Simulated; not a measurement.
Starting structure for a Al slab with (111) faces (10 atoms a cell, 10 planes), at the in-plane lattice given.

```xyz
10
Lattice="2.8567 0.0000 0.0000 1.4284 2.4740 0.0000 0.0000 0.0000 38.0000" Properties=species:S:1:pos:R:3 pbc="T T T"
Al     0.0000     0.0000     8.0000
Al     1.4284     0.8247    10.3325
Al     2.8567     1.6493    12.6650
Al     0.0000     0.0000    14.9975
Al     1.4284     0.8247    17.3300
Al     2.8567     1.6493    19.6625
Al     0.0000     0.0000    21.9950
Al     1.4284     0.8247    24.3275
Al     2.8567     1.6493    26.6600
Al     0.0000     0.0000    28.9925
```

Calculation: PBE with D3(BJ) dispersion (plane waves to 420 eV, PAW).

Model: 10-atom slab, 12x12x1 mesh, Fermi-Dirac 0.1 eV, dipole correction, all atoms relaxed; start symmetry kept, larger cells not searched; no spin, no spin-orbit, no U.

Question: Where do the atoms end up after relaxation, and how much energy is released?

Answer: the energy falls by 0.045 eV. Largest moves (Å, atoms counted from 1):

| atom | Δx | Δy | Δz |
|---|---|---|---|
| Al10 | 0.00 | 0.00 | -0.25 |
| Al1 | 0.00 | 0.00 | 0.25 |
| Al9 | 0.00 | 0.00 | -0.23 |
| Al2 | 0.00 | 0.00 | 0.23 |
| Al3 | 0.00 | 0.00 | 0.16 |
| Al8 | 0.00 | 0.00 | -0.16 |
| Al7 | 0.00 | 0.00 | -0.10 |
| Al4 | 0.00 | 0.00 | 0.10 |
| Al6 | 0.00 | 0.00 | -0.03 |
| Al5 | 0.00 | 0.00 | 0.03 |

The in-plane lattice was held fixed and not relaxed at this level. The moves are mostly the whole slab getting thinner: all layer spacings shrink, the outermost ones least, so 0.25 Å is not the relaxation of the surface layer alone.

Path of the relaxation:

| step | E − E_final (eV) | largest force component (eV/Å) |
|---|---|---|
| 1 | 0.045 | 0.146 |
| 2 | 0.002 | 0.051 |
| 3 | 0.000 | 0.023 |
